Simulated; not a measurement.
Output of an unnamed-code run (abridged):

```
WARN dft: RAYON_NUM_THREADS=1 ignored (pool sized by the plan → 1); use --threads N
basis.fft_grid_basis auto: the FFT boxes are laid along the combinations [[1, 0, -1], [0, 1, -1], [0, 0, 1]] of the cell's own vectors, 3.295, 3.295 and 8.896 …
Pseudopotentials: kind: paw
Pseudopotential: In, paw, valence charge 13
Pseudopotential: Ga, paw, valence charge 13
Pseudopotential: Zn, paw, valence charge 12
Pseudopotential: O, paw, valence charge 6
Crystal: 7 atoms, lattice volume = 81.707 Å³
Basis set: ecut = 420 eV, 1631 PW (Γ), FFT grids on a1−a3, a2−a3, a3, exchange–correlation on 48×48×120 points (8 copies of the dense FFT grid, shifted against one another)
Bands: 38, of which v1, the nominal top of the filled ones, is band 31 counted from 1 (30 counted from 0)
Symmetry: 6 space group operations
Space group: R3m (ITA 160), of the structure as read, at distance tolerance 4.3e-5 Å
k-points: 65 of 512 (time reversal used)
Initial density: superposition of atomic densities (chi_scale 0.1, normalization cell, long waves kept (reshape's long-wave potential 0.15 eV rms))
Initial wavefunctions: pseudopotential atomic-orbital guess
Eigensolver: davidson
Functional: x = pbe(κ = 0.804, μ = 0.2195149727645171), c = pbe(β = 0.06672455060314922)
SCF iter   1: F=—  HF=-14972.247628 eV  |F-HF|=—  |Δ(HF+E_count)|=         —  Δρ=9.99e-2  dr2=5.61e0  ethr=3.10e-3  ⟨swp⟩=5.7  Hψ=10169  notcnv=0  defer=4
all-band conjugate gradients solve this SCF's bands
preconditioner: auto → Resta (q_TF=auto, 2.606 Å⁻¹)
SCF iter   2: F=—  HF=-14970.973661 eV  |F-HF|=—  |Δ(HF+E_count)|=    1.27e0  Δρ=3.97e-2  dr2=1.28e0  ethr=3.10e-3  ⟨swp⟩=2.2  Hψ=5090  notcnv=0  defer=125
SCF iter   3: F=—  HF=-14970.642189 eV  |F-HF|=—  |Δ(HF+E_count)|=   3.31e-1  Δρ=1.89e-2  dr2=2.98e-1  ethr=2.06e-3  ⟨swp⟩=2.1  Hψ=4325  notcnv=0  defer=120
SCF iter   4: F=—  HF=-14970.569681 eV  |F-HF|=—  |Δ(HF+E_count)|=   7.25e-2  Δρ=8.02e-3  dr2=3.23e-2  ethr=4.81e-4  ⟨swp⟩=2.6  Hψ=3749  notcnv=0  defer=120
SCF iter   5: F=—  HF=-14970.580595 eV  |F-HF|=—  |Δ(HF+E_count)|=   1.09e-2  Δρ=2.83e-3  dr2=5.99e-3  ethr=5.22e-5  ⟨swp⟩=2.1  Hψ=5010  notcnv=0  defer=116
SCF iter   6: F=—  HF=-14970.578674 eV  |F-HF|=—  |Δ(HF+E_count)|=   1.92e-3  Δρ=1.07e-3  dr2=8.58e-4  ethr=9.67e-6  ⟨swp⟩=2.0  Hψ=4173  notcnv=0  defer=116
SCF iter   7: F=—  HF=-14970.578912 eV  |F-HF|=—  |Δ(HF+E_count)|=   2.38e-4  Δρ=6.00e-4  dr2=2.26e-4  ethr=1.38e-6  ⟨swp⟩=2.9  Hψ=4946  notcnv=0  defer=116
SCF iter   8: F=—  HF=-14970.579147 eV  |F-HF|=—  |Δ(HF+E_count)|=   2.35e-4  Δρ=1.35e-4  dr2=9.98e-6  ethr=3.64e-7  ⟨swp⟩=2.0  Hψ=4097  notcnv=0  defer=116
SCF iter   9: F=—  HF=-14970.579070 eV  |F-HF|=—  |Δ(HF+E_count)|=   7.66e-5  Δρ=3.64e-5  dr2=1.07e-6  ethr=1.61e-8  ⟨swp⟩=2.0  Hψ=4015  notcnv=0  defer=116
SCF iter  10: F=-14970.579072 eV  HF=-14970.579072 eV  |F-HF|=6.97e-8  |Δ(HF+E_count)|=   1.48e-6  Δρ=7.65e-6  dr2=4.89e-8  ethr=1.61e-10  ⟨swp⟩=9.7  Hψ=12988  notcnv=0
SCF 1 converged in 10 iterations: F = -14970.579072 eV  dr2 = 4.89e-8
SCF converged after 10 iterations
Free energy (F): -14970.579072 eV
Harris-Foulkes:  -14970.579072 eV  (|F-HF|=6.97e-8)
Internal energy: -14970.573908 eV  (E = F + TS)
E sigma→0 (E₀):  -14970.576490 eV
Entropy (-TS):   -0.005164 eV (-0.738 meV/atom)
Fermi energy:    9.767656 eV
--- Per-component energies (eV) ---
  E_band       = 22.683933
  E_kinetic    = 1156.097020
  E_local      = -5389.053085  (includes V_loc(G=0)·N_el)
  E_nonlocal   = 1278.179256
  E_hartree    = 2419.678987
  E_xc         = -567.807573
  E_vxc        = -558.475101  (∫ρ·V_xc dr)
  E_paw        = -8765.879575  (= ΣΔE_a)
  E_vpaw       = -1303.421061  (= ΣTr[D̂ρ^β])
  E_aug_tail   = 0.002541  (compensation charges beyond the density's cutoff)
  E_ewald      = -5101.791479
  E_smearing   = -0.005164  (= −TS)
  E_closure    = -0.000000  (closes the sum)
  Σ components = -14970.579072   (vs F -14970.579072, Δ=0.00e0)
--- Forces (eV/Å), atoms counted from 1 ---
  atom   1  In     0.00000000    -0.00000003    -1.53386539
  atom   2  Ga     0.00000000     0.00000002     0.97000357
  atom   3  Zn     0.00000000     0.00000001     0.36928352
  atom   4  O      0.00000000    -0.00000003    -1.68215079
  atom   5  O      0.00000000    -0.00000002    -1.23344922
  atom   6  O      0.00000000     0.00000004     1.99407513
  atom   7  O      0.00000000     0.00000002     1.11618118
  max |Σ_I F_I| component: 7.80e-5 eV/Å
--- Stress (GPa, compression-positive) ---
        9.907573       0.000000       0.000000
        0.000000       9.907573      -0.000000
        0.000000      -0.000000       3.865990
  P = ⅓ Tr σ = 7.8937 GPa (78.937 kbar)
  The stress holds the Pulay correction. Without it, at fixed plane waves, as pw.x and ABINIT print it: P = 7.4765 GPa
--- Band table (eV; the first three rows and the last of 65) ---
  k-point 0: bands = ["-10.8508", "-9.8704", "-8.3923", "-7.8583", "-5.7807", "-5.7807", "-5.3921", "-5.3921", "-5.0562", "-4.3032", "-4.3032", "-4.1424", "-3.8927", "-3.8927", "2.8774", "3.8488", "3.8858", "3.8858", "5.0785", "5.0785", "5.2444", [...]
  k-point 1: bands = ["-10.7693", "-9.7993", "-8.4093", "-7.8339", "-5.7523", "-5.7485", "-5.4071", "-5.3943", "-5.0724", "-4.2501", "-4.1667", "-4.1057", "-3.8978", "-3.8681", "2.8724", "3.7500", "3.8379", "3.9636", "4.3086", "4.9670", "5.3015", [...]
  k-point 2: bands = ["-10.5697", "-9.6501", "-8.4330", "-7.7398", "-5.6692", "-5.6552", "-5.4412", "-5.3993", "-5.0745", "-4.1505", "-4.1264", "-3.9895", "-3.8755", "-3.5891", "2.3227", "3.5205", "3.6688", "4.0446", "4.1257", "4.6881", "4.8055", [...]
  k-point 64: bands = ["-10.8441", "-9.8857", "-8.4047", "-7.8247", "-5.7807", "-5.7807", "-5.3921", "-5.3921", "-5.0840", "-4.3032", "-4.3032", "-4.1272", "-3.8927", "-3.8927", "2.7109", "3.8856", "3.8856", "4.4167", "4.7919", "5.0995", "5.0995", [...]
```

The structure:

```xyz
7
Lattice="1.6475 0.9512 8.6900 -1.6475 0.9512 8.6900 0.0000 -1.9024 8.6900" Properties=species:S:1:pos:R:3 pbc="T T T"
In     0.0000     0.0000     0.0000
Ga     0.0000     0.0000    20.4102
Zn     0.0000     0.0000     5.6598
O      0.0000     0.0000    22.7278
O      0.0000     0.0000     3.3422
O      0.0000     0.0000    18.4367
O      0.0000     0.0000     7.6333
```

Reconstruct the input of this run.

Other spellings and defaults could give the same log, and not every line can be read from it. The input that was run (DFT, PBE, plane waves, PAW files):

Unnamed-code input:
```yaml
# ZnInGaO4
crystal:
  lattice:
    - [1.64750000, 0.95118500, 8.69000000]
    - [-1.64750000, 0.95118500, 8.69000000]
    - [0.00000000, -1.90236900, 8.69000000]
  atoms:
    - { symbol: In, position: [0.00000000, 0.00000000, 0.00000000] }
    - { symbol: Ga, position: [0.78290000, 0.78290000, 0.78290000] }
    - { symbol: Zn, position: [0.21710000, 0.21710000, 0.21710000] }
    - { symbol: O, position: [0.87180000, 0.87180000, 0.87180000] }
    - { symbol: O, position: [0.12820000, 0.12820000, 0.12820000] }
    - { symbol: O, position: [0.70720000, 0.70720000, 0.70720000] }
    - { symbol: O, position: [0.29280000, 0.29280000, 0.29280000] }
basis:
  ecutwfc: 420.0 eV
kpoints:
  mp_grid: { grid: [8, 8, 8] }
hamiltonian:
  xc: pbe
  pseudopotentials: { paw: { folder: ./paw }, kind: paw }
scf:
  occupations: { method: fermi_dirac, width: 0.1 eV }
output:
  forces: true
  eigenvalues: true
  stress: true
```

The starting cell was generated: these elements placed on a structure prototype, without a prior relaxation; it need not be a known phase or ordering of this composition. With a pressure of about 8 GPa the cell is away from its equilibrium volume at this level. Forces in this geometry exceed 1 eV/Å. The unnamed code's pressure includes its estimate of the finite-basis (Pulay) stress. The run gives no clean gap (levels at the Fermi energy touch, overlap or are partly filled at this smearing), which alone does not show that the compound is a metal.

The unnamed code is a program for electronic structure.
